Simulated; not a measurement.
Native point defects in metastable 2H silicon carbide, Si-rich limit (Δμ(C) = -0.40 eV, Δμ(Si) = 0.00 eV), Fermi level 1.20 eV above the valence-band maximum.

These are PBE, PAW (plane waves to 420 eV) values and carry that method's errors. Cell and caveats: 96-site cell; 2×2×2 shifted k-points; host gap 2.31 eV; charged states image-corrected; corrections pass 1 eV, so highly charged states may be off by several tenths; flagged in the runs: a host whose relaxation on this sampling wasn't shown to rest and, for all but the Si vacancy, a strain field that reaches the edge of the cell.

```
defect                                         charge  E_f at the VBM (eV)
---------------------------------------------  ------  -------------------
C interstitial started as a split pair with C      +2                 5.35
C interstitial started as a split pair with C      +1                 5.70
C interstitial started as a split pair with C       0                 6.77
C interstitial started as a split pair with C      −1                 8.50
C interstitial started as a split pair with C      −2                10.64
C on the Si site                                    0                 4.01
Si vacancy                                          0                 7.64
Si vacancy                                         −1                 8.21
Si vacancy                                         −2                 9.75
Si vacancy                                         −3                11.76
C interstitial [void with 1C3Si nearest]           +2                 5.35
C interstitial [void with 1C3Si nearest]           +1                 5.70
C interstitial [void with 1C3Si nearest]            0                 6.85
```

The C interstitial started in the void also relaxed to a split pair with C, in +2 and +1 to the same state as the one started as such a pair.

Problem. Which of these defects is cheapest at this Fermi level, each in its lowest charge state (E_f = E_f(VBM) + q E_F)?

Solution. C on the Si site: q = 0, 4.01 + (0)(1.2) = 4.01 eV; C interstitial started as a split pair with C: q = 0, 6.77 + (0)(1.2) = 6.77 eV; C interstitial [void with 1C3Si nearest]: q = 0, 6.85 + (0)(1.2) = 6.85 eV; Si vacancy: q = −1, 8.21 + (−1)(1.2) = 7.01 eV. Not listed: C vacancy, Si interstitial, Si interstitial started as a split pair with Si, Si on the C site. The cheapest of those listed is C on the Si site.
